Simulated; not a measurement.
## Response to strain and stress in Ti

Take Ti in the hcp (Mg type) structure (space group P6_3/mmc, No. 194; a = 2.940 Å, c = 4.654 Å; relaxed with 0.1 eV smearing) as the base. Axes: x lies along a and z along c of the hexagonal cell.

Atoms relax in every strained cell; under biaxial strain the out-of-plane vector relaxes, under stress the whole cell.

All numbers come from Kohn–Sham DFT with the PBE functional, run with PAW and 420 eV plane waves, spin-orbit coupling left out.

```tsv
change	pressure	volume per atom	space group
base	0.0 GPa	17.42 Å³	P6_3/mmc (No. 194)
biaxial strain −2.47 %, plane normal [001]	3.4 GPa	16.92 Å³	P6_3/mmc (No. 194)
biaxial strain −1.05 %, plane normal [001]	1.4 GPa	17.20 Å³	P6_3/mmc (No. 194)
biaxial strain +4.03 %, plane normal [001]	-4.5 GPa	18.24 Å³	P6_3/mmc (No. 194)
isotropic strain +0.76 %	-2.4 GPa	17.82 Å³	P6_3/mmc (No. 194)
isotropic strain +0.77 %	-2.5 GPa	17.82 Å³	P6_3/mmc (No. 194)
uniaxial strain ε_xx = +4.31 %	-4.3 GPa	18.17 Å³	Cmcm (No. 63)
uniaxial strain ε_zz = −1.57 %	1.8 GPa	17.14 Å³	P6_3/mmc (No. 194)
uniaxial strain ε_zz = +4.51 %	-4.5 GPa	18.20 Å³	P6_3/mmc (No. 194)
2 GPa uniaxial compression along x	–	17.31 Å³	Cmcm (No. 63)
```

Relaxations keep the symmetry that start and load share; stability was not tested. So far from ambient conditions the real material may have changed phase. No spin polarisation for Ti.
